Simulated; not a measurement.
Worked example: self-consistent single point of FeCo (Pm-3m, 2 atoms in the cell) in the unnamed code.

Level of theory: PBE (plane waves, PAW; the unnamed code).

```xyz
2
Lattice="2.8570 0.0000 0.0000 0.0000 2.8570 0.0000 0.0000 0.0000 2.8570" Properties=species:S:1:pos:R:3 pbc="T T T"
Co     0.0000     0.0000     0.0000
Fe     1.4285     1.4285     1.4285
```
Moments meant for the start (each program seeds them in its own way; μB, in the order of the atoms Co Fe): 3.0 4.0.

Reference input (self-consistent single point, DFT, PBE, plane waves, default PAW files): basis.ecutwfc = 420 eV; kpoints.mp_grid.grid = 15 15 15; kpoints.mp_grid.shift = 0.5 0.5 0.5; hamiltonian.xc = pbe; hamiltonian.pseudopotentials = {kind: paw} (the program's default PAW files); magnetization.spin_polarized = true; scf.occupations.method = cold; scf.occupations.width = 0.1 eV. This run's input differs from it in these lines:

Unnamed-code input:
```diff
@@ -19,3 +19,3 @@
 scf:
-  occupations: { method: cold, width: 0.1 eV }
+  occupations: { method: cold, width: 0.2 eV }
 output:
```

Output (repeated stretches shortened):

```
SCF iter   1: F=—  HF=-9606.633920 eV  |F-HF|=—  |Δ(HF+E_count)|=         —  Δρ=1.46e-1 (↑1.46e-1 ↓5.83e-2)  dr2=2.02e0  dr2_m=1.88e0  M=4.825 μB ∫|m|=4.926 μB  β_m=0.30  ethr=3.10e-3  ⟨swp⟩=4.3  Hψ=20559  notcnv=0
Mixer restart at iter 1: flushing history
all-band conjugate gradients solve this SCF's bands
preconditioner: auto → none
   [... lines left out ...]
SCF iter  14: F=—  HF=-9606.768526 eV  |F-HF|=—  |Δ(HF+E_count)|=   2.29e-7  S|Δr|=    0.00e0  Δρ=1.12e-4 (↑1.75e-5 ↓1.12e-4)  dr2=3.16e-6  dr2_m=5.42e-7  M=4.549 μB ∫|m|=4.822 μB  β_m=0.64  ethr=3.46e-9  ⟨swp⟩=1.0  Hψ=5397  notcnv=0  defer=352
SCF iter  15: F=-9606.768526 eV  HF=-9606.768526 eV  |F-HF|=3.38e-9  |Δ(HF+E_count)|=   1.36e-7  S|Δr|=    0.00e0  Δρ=4.68e-6 (↑1.41e-6 ↓4.68e-6)  dr2=4.03e-9  dr2_m=1.39e-9  M=4.549 μB ∫|m|=4.822 μB  ethr=3.03e-10  ⟨swp⟩=6.5  Hψ=21521  notcnv=0
SCF 1 converged in 15 iterations: F = -9606.768526 eV  dr2 = 4.03e-9
Stability not checked (fill_not_monotonic)
Magnetization: 4.5493 μB (18.7747 up, 14.2253 down)
Absolute magnetization: 4.8226 μB (∫|ρ↑−ρ↓|, with the PAW one-centre terms)
Spin contamination: 0.0844 ħ² per cell (⟨S²⟩ above its minimum at these occupations)
Per-site moments (μB) at R_I (Å): [(1.8347333710196372, 1.0206217636775083), (2.8231521850431234, 1.0206217636775083)]
Free energy (F): -9606.768526 eV
Internal energy: -9606.759314 eV  (E = F + TS)
E sigma→0 (E₀):  -9606.765456 eV
Entropy (-TS):   -0.009212 eV (-4.606 meV/atom)
Fermi energy:    18.090679 eV
   [... lines left out ...]
  atom   2  Fe     0.00000000    -0.00000000     0.00000000
--- Stress (GPa, compression-positive) ---
       -2.399447       0.000000       0.000000
        0.000000      -2.399447       0.000000
        0.000000       0.000000      -2.399447
  P = ⅓ Tr σ = -2.3994 GPa (-23.994 kbar)
  The stress holds the Pulay correction. Without it, at fixed plane waves, as pw.x and ABINIT print it: P = -2.5418 GPa
```

The run converged in 15 iterations. Against the reference run the free energy falls by 1.6 meV/atom, the pressure hardly changes (-2.44 to -2.40 GPa) and the size of the net moment hardly changes (2.28 to 2.27 μB/atom).

The starting cell comes from a database of published, mostly measured structures (it also holds non-ambient and calculated ones), without a prior relaxation at this level. The magnetic order is the one reached from the typed start; others were not searched systematically. The unnamed code's pressure includes its estimate of the finite-basis (Pulay) stress.
